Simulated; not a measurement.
# Quick settings and what they miss: CrFeAs₄ (P2/m, 6 atoms in the cell)

Self-consistent single point.

```xyz
6
Lattice="5.3673 0.0000 0.0000 0.0000 2.8739 0.0000 -0.0056 0.0000 6.0905" Properties=species:S:1:pos:R:3 pbc="T T T"
Cr     2.6808     1.4369     3.0452
Fe     0.0000     0.0000     0.0000
As     1.6975     1.4369     0.7826
As     3.6642     1.4369     5.3079
As     4.4658     0.0000     2.1694
As     0.8958     0.0000     3.9211
```
Moments meant for the start (each program seeds them in its own way; μB, in the order of the atoms Cr Fe As As As As): 3.0 0.0 0.0 0.0 0.0 0.0.

Method: PBEsol, default PAW files made with PBE (plane waves).

Base settings: basis.ecutwfc = 30.9 Ry; kpoints.mp_grid.grid = 4 7 3; hamiltonian.xc = pbesol; hamiltonian.pseudopotentials = {kind: paw} (the program's default PAW files); magnetization.spin_polarized = true; scf.occupations.method = methfessel_paxton; scf.occupations.width = 0.0073 Ry.

Tight run (finer mesh or higher cutoff; not a proven limit): basis.ecutwfc: 30.9 Ry → 43.4 Ry; kpoints.mp_grid.grid: 4 7 3 → 6 10 5; scf.convergence.dr2_threshold: default (1e-07 eV) → 1e-09 eV. It gave Fermi level (on the code's own zero) 14.27 eV; pressure -1.08 GPa; largest force (vector length) 0.114 eV/Å; size of the cell's spin moment 2.00 μB.

Quick runs, as changes from the base:
- A: the base itself
- B: basis.ecutwfc: 30.9 Ry → 15.4 Ry; kpoints.mp_grid.grid: 4 7 3 → 4 4 4; kpoints.mp_grid.shift: default → 0.5 0.5 0.5; scf.convergence.dr2_threshold: default (1e-07 eV) → 0.0001 eV

The count of work is k-points × plane waves × bands × iterations; it is no time. 

Pressures in the table are the program's without its Pulay estimate, at a fixed set of plane waves; the tight run's value above holds the estimate.

The starting cell comes from a database of computed structures (which also holds hypothetical and non-ambient phases and stackings), without a prior relaxation at this level. Its lattice was rescaled by a random factor within 2.5 % of one. Only Cr was given a starting moment; Fe started at zero and stayed close to it. Other magnetic states, with a moment on Fe parallel or opposite to that on Cr, were not tried here. Without a gap this mesh is coarse (it stands for a supercell whose shortest vector is 18 Å).

```
run  energy less tight (meV/atom)  pressure less tight (GPa)  largest miss in a force vector (eV/Å)  count of work / tight
---  ----------------------------  -------------------------  -------------------------------------  ---------------------
A                             3.2                      -0.02                                  0.024                   0.15
B                          5207.5                    -250.95                                  0.745                  0.026
```

Among the runs at the tight run's level, the energy misses run from 3.2 to 5207.5 meV/atom.

Left out of this page: 4 runs of the series outside the window shown, repeating another row's setting, or not comparable.

Keys are those of the program.
